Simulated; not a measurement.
Be interstitial in zinc-blende GaAs

Level of theory: PBE, PAW (plane waves to 420 eV). A supercell of 64 sites (2×2×2 repeats of a cell of 8 atoms) was used; the energies come from a 2×2×2 shifted sampling of its zone. Site at the start: void with 4Ga nearest. Energies of charged states are corrected for periodic images (point charge plus alignment at distant sites). Dielectric constants: PBE linear response of the host. Host gap at this level: 0.16 eV. These values are not converged in cell size to better than tenths of an eV. PBE closes or nearly closes this host's gap, so even the neutral cell can hold carriers in host bands. Spin–orbit coupling is left out. Each state is the lowest found from its start.

The name describes the start; the neighbours show where the atoms ended.

Charges with a result: +2, +1, 0. Others weren't obtained, and one of them could lie lower, also by skipping a charge.

```json
[
 {"charge": "+2", "moment (μB)": "not spin-polarised", "largest move off a lattice site (Å)": "0.08", "neighbours of the last Be atom of the defect at the end (Å)": "As 2.44, As 2.44, As 2.44, As 2.44", "image correction with alignment (eV)": "0.47"},
 {"charge": "+1†", "moment (μB)": "fractional", "largest move off a lattice site (Å)": "0.07", "neighbours of the last Be atom of the defect at the end (Å)": "As 2.44, As 2.44, As 2.44, As 2.44", "image correction with alignment (eV)": "0.17"},
 {"charge": "0†", "moment (μB)": "not spin-polarised", "largest move off a lattice site (Å)": "0.07", "neighbours of the last Be atom of the defect at the end (Å)": "As 2.44, As 2.44, As 2.44, As 2.44", "image correction with alignment (eV)": "0.00"}
]
```

† Not settled in this cell, so no level is given: charge +1: fractional moment, carriers not clearly localised, level within 0.1 eV of a band edge or past it; charge 0: carriers not clearly localised, level within 0.1 eV of a band edge or past it.

No other site or start that was run ended lower by more than 0.1 eV.
